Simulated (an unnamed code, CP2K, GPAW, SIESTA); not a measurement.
CaAlSiH (P1, 4 atoms in the cell) computed with different codes at matched settings

Band-structure calculation.

```yaml
crystal:
  lattice:
    - [4.14328, 0.00000, 0.00000]
    - [-2.07164, 3.58819, 0.00000]
    - [0.00000, 0.00000, 4.69823]
  atoms:
    - { symbol: Ca, position: [0.99532, 0.99900, 0.99846] }
    - { symbol: Al, position: [0.66927, 0.32922, 0.45868] }
    - { symbol: Si, position: [0.33190, 0.66752, 0.56724] }
    - { symbol: H, position: [0.67017, 0.33760, 0.08232] }
```

Shared settings, as the unnamed code writes them: kpoints.mp_grid.grid = 8 8 6; scf.occupations.method = fermi_dirac; scf.occupations.width = 0.0015 Ry. Potentials and cutoffs stand in the table.

| code | model | gap along the path (eV) | smallest direct gap (eV) | cutoff |
|---|---|---|---|---|
| GPAW | PBEsol, GPAW PAW datasets PBEsol (made by gpaw-setup) | 0.27 | 1.21 | 800 eV |
| SIESTA | GGA PBEsol, numerical atomic orbitals DZP, PseudoDojo PBEsol standard norm-conserving potentials (rewritten from UPF to PSML) | 0.30 | 1.18 | grid 400 Ry |
| unnamed code | PBEsol, PAW files made with PBE | 0.27 | 1.22 | 30.9 Ry |
| CP2K | PBEsol, GPW, DZVP-MOLOPT-SR-GTH basis, GTH-PBE potentials (GTH_POTENTIALS) | 0.17 | 1.17 | grid 500 Ry |

The spread over the programs that give each value: gap along the path within 0.13 eV; smallest direct gap within 0.05 eV.

SIESTA and CP2K use small atom-centred bases, whose incompleteness enters pressures, forces and empty levels differently from a plane-wave cutoff.

The starting cell comes from a database of computed structures (which also holds hypothetical and non-ambient phases and stackings), without a prior relaxation at this level. Its atoms were displaced at random from the sites of space group no. 156.

Left out of this page: Quantum ESPRESSO (not drawn, or without a comparable value).

Keys are those of the unnamed code.
